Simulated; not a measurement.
Start of a relaxation of bcc Mo (1 1 0) on zinc-blende GaAs (1 1 0) (film strained to the substrate, started from cuts of the bulks and a machine-learned relaxation), prepared with a machine-learned potential:

```
CELL_PARAMETERS angstrom
      8.12558     0.00000    -0.02389
      0.00000     5.74566    -0.03237
      0.93328     1.27260    26.79498
ATOMIC_POSITIONS crystal
  As 0.09236 0.62752 0.02306
  As 0.69708 0.83096 0.02520
  As 0.86468 0.19123 0.11058
  As 0.35514 0.17564 0.10584
  As 0.59518 0.67924 0.18624
  As 0.10067 0.69360 0.17966
  As 0.33938 0.18244 0.25846
  As 0.84433 0.18293 0.26096
  As 0.08375 0.67294 0.33465
  As 0.58603 0.66762 0.33527
  As 0.82920 0.15183 0.41448
  As 0.33016 0.14916 0.40976
  As 0.57213 0.62986 0.48368
  As 0.07242 0.62341 0.48627
  As 0.33198 0.14222 0.56927
  As 0.80257 0.33174 0.58875
  Ga 0.61012 0.94450 0.11340
  Ga 0.10415 0.92427 0.09815
  Ga 0.74492 0.33820 0.02957
  Ga 0.39767 0.44188 0.02859
  Ga 0.09101 0.92623 0.25657
  Ga 0.59214 0.93619 0.26024
  Ga 0.34561 0.43179 0.17975
  Ga 0.84951 0.44025 0.18297
  Ga 0.58105 0.90236 0.41073
  Ga 0.08108 0.89929 0.41278
  Ga 0.83639 0.41489 0.33730
  Ga 0.33184 0.42016 0.33464
  Ga 0.10938 0.76467 0.57136
  Ga 0.54363 0.81022 0.56529
  Ga 0.32391 0.37460 0.48612
  Ga 0.81962 0.36915 0.49331
  Mo 0.97531 0.53611 0.65031
  Mo 0.63568 0.63230 0.64858
  Mo 0.95489 0.02053 0.64539
  Mo 0.57825 0.12782 0.63881
  Mo 0.28142 0.36599 0.64712
  Mo 0.29793 0.83936 0.64568
  Mo 0.78096 0.83005 0.71972
  Mo 0.44927 0.98773 0.72300
  Mo 0.77911 0.31518 0.71894
  Mo 0.45302 0.48305 0.72285
  Mo 0.11951 0.66879 0.72591
  Mo 0.11373 0.15837 0.72188
  Mo 0.61137 0.14244 0.80040
  Mo 0.27294 0.30822 0.80109
  Mo 0.61210 0.64060 0.80065
  Mo 0.27759 0.81319 0.80213
  Mo 0.93739 0.98034 0.80014
  Mo 0.93598 0.47703 0.79932
  Mo 0.43210 0.45868 0.87850
  Mo 0.09844 0.63624 0.87760
  Mo 0.43773 0.96925 0.87928
  Mo 0.09457 0.12899 0.87912
  Mo 0.76572 0.29104 0.88038
  Mo 0.76833 0.80093 0.87982
  Mo 0.26501 0.78814 0.95115
  Mo 0.92543 0.94768 0.96080
  Mo 0.24318 0.29569 0.95342
  Mo 0.92875 0.45606 0.95226
  Mo 0.58753 0.61404 0.95381
  Mo 0.58400 0.12789 0.95828
```

Level of theory: PBE (plane waves to 420 eV, PAW). No spin–orbit coupling; the runs are not spin-polarised. Its k-point mesh 3×5×1, Fermi–Dirac width 0.05 eV.

Held fixed: cell quantities a, b, gamma; free forces relaxed under 0.04 eV/Å.

Question: What does it relax into, and how much energy is released?

Answer: The energy falls by 1.581 eV, and the end has space group P1.

```
CELL_PARAMETERS angstrom
      8.12522    -0.00032    -0.08018
      0.00000     5.74565    -0.03287
      0.74841     1.27187    27.08299
ATOMIC_POSITIONS crystal
  As 0.07312 0.68790 0.02846
  As 0.68391 0.86091 0.02928
  As 0.84481 0.20823 0.11471
  As 0.34459 0.19908 0.10717
  As 0.58554 0.67541 0.18665
  As 0.09360 0.69385 0.18454
  As 0.33493 0.17207 0.26065
  As 0.83582 0.17072 0.26113
  As 0.07900 0.65693 0.33536
  As 0.58355 0.65676 0.33548
  As 0.82612 0.14260 0.41320
  As 0.32607 0.13866 0.40818
  As 0.56772 0.63014 0.48350
  As 0.08206 0.62566 0.48394
  As 0.38508 0.17175 0.56796
  As 0.83545 0.27691 0.57550
  Ga 0.59882 0.95982 0.11654
  Ga 0.08754 0.94098 0.10536
  Ga 0.77527 0.32688 0.02918
  Ga 0.41560 0.42407 0.02902
  Ga 0.08617 0.92267 0.26045
  Ga 0.58455 0.92171 0.26033
  Ga 0.33455 0.42713 0.18425
  Ga 0.84421 0.44846 0.18811
  Ga 0.57570 0.89689 0.40946
  Ga 0.07678 0.89393 0.40991
  Ga 0.83138 0.40238 0.33676
  Ga 0.33119 0.41332 0.33484
  Ga 0.08226 0.74264 0.57005
  Ga 0.47329 0.74223 0.56613
  Ga 0.32742 0.36531 0.48298
  Ga 0.82491 0.39393 0.48636
  Mo 0.95008 0.50553 0.64566
  Mo 0.63337 0.67263 0.64676
  Mo 0.95598 0.00373 0.64350
  Mo 0.61149 0.16019 0.63937
  Mo 0.28174 0.36570 0.64336
  Mo 0.28193 0.85323 0.64225
  Mo 0.78241 0.83392 0.72087
  Mo 0.44573 0.99673 0.72062
  Mo 0.78180 0.32027 0.72207
  Mo 0.45267 0.49352 0.71959
  Mo 0.11657 0.66692 0.72279
  Mo 0.11558 0.16431 0.72090
  Mo 0.61016 0.14644 0.80064
  Mo 0.27682 0.31628 0.80002
  Mo 0.61216 0.64475 0.80040
  Mo 0.28188 0.81419 0.79891
  Mo 0.94353 0.97991 0.80055
  Mo 0.94281 0.48220 0.79991
  Mo 0.43563 0.46395 0.87865
  Mo 0.11145 0.64351 0.87930
  Mo 0.44570 0.96310 0.87919
  Mo 0.10637 0.12771 0.87792
  Mo 0.77504 0.30007 0.87968
  Mo 0.77315 0.79899 0.88049
  Mo 0.27087 0.79001 0.95696
  Mo 0.92483 0.95637 0.96048
  Mo 0.25966 0.26332 0.95345
  Mo 0.95356 0.45053 0.95416
  Mo 0.59918 0.61491 0.95904
  Mo 0.59313 0.12982 0.95633
```
